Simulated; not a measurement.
Consider B in the diamond structure (space group Fd-3m, No. 227; a = 4.0521 Å; a hypothetical phase, not in the database extracts checked; relaxed with 0.1 eV smearing). Axes: x, y, z lie along the cube axes.

(Cell as relaxed with PBE.)

Levels (PAW): PBE (420 eV, without spin-orbit coupling); PBEsol (420 eV, scalar-relativistic without spin-orbit coupling).

Each level relaxes its own structure.

| base | PBE | PBEsol |
|---|---|---|
| volume per atom | 8.32 Å³ | 8.20 Å³ |
| lattice parameter a | 4.052 Å | 4.033 Å |
| band gap | zero | zero |

Now apply this change: the cell is stretched by 3.65 % along x with no lateral relaxation, atoms relaxed at fixed cell.

```json
[
 {"quantity": "pressure (mean of the normal stresses, compression positive)", "PBE": "-6.1 GPa", "PBEsol": "(withheld)"}
]
```

### Question
What does PBEsol give?

### Answer

- pressure (mean of the normal stresses, compression positive), PBEsol: -6.3 GPa

PBE's pressure lies 0.2 GPa above PBEsol's. Neither level is exact; PBEsol is the comparison here, not a measurement.

The cells carry an imposed strain or load. At both levels the tensile stress is larger across the stretch (7.2 GPa in PBE, 7.5 GPa in PBEsol) than along it (3.8 and 3.9 GPa), which points to a cubic phase that is unstable against tetragonal distortion.
